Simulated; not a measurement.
**3 layers of TaS2, started at parallel, no shift (TaS2 trigonal-prismatic (1H); facing S atop S, which symmetry holds and which is mostly a maximum against sliding)**

Calculation: PBE+D3(BJ) (plane waves to 420 eV, PAW). Scalar-relativistic, without spin–orbit coupling; the runs are not spin-polarised. Its k-point mesh 15×15×1, Fermi–Dirac width 0.05 eV. A dipole correction is on.

The gap between facing atomic planes is 3.34, 3.34 Å. The step of the vacuum level across the stack (top less bottom) comes out as 0.00 eV and the work functions of the lower and upper faces is 5.95 and 5.95 eV.

```yaml
crystal:
  lattice:
    - [3.31285, 0.00000, 0.00000]
    - [-1.65642, 2.86901, 0.00000]
    - [0.00000, 0.00000, 33.62000]
  atoms:
    - { symbol: S, position: [0.66667, 0.33333, 0.26092] }
    - { symbol: Ta, position: [0.33333, 0.66667, 0.30767] }
    - { symbol: S, position: [0.66667, 0.33333, 0.35403] }
    - { symbol: S, position: [0.66667, 0.33333, 0.45350] }
    - { symbol: Ta, position: [0.33333, 0.66667, 0.50000] }
    - { symbol: S, position: [0.66667, 0.33333, 0.54650] }
    - { symbol: S, position: [0.66667, 0.33333, 0.64597] }
    - { symbol: Ta, position: [0.33333, 0.66667, 0.69233] }
    - { symbol: S, position: [0.66667, 0.33333, 0.73908] }
```
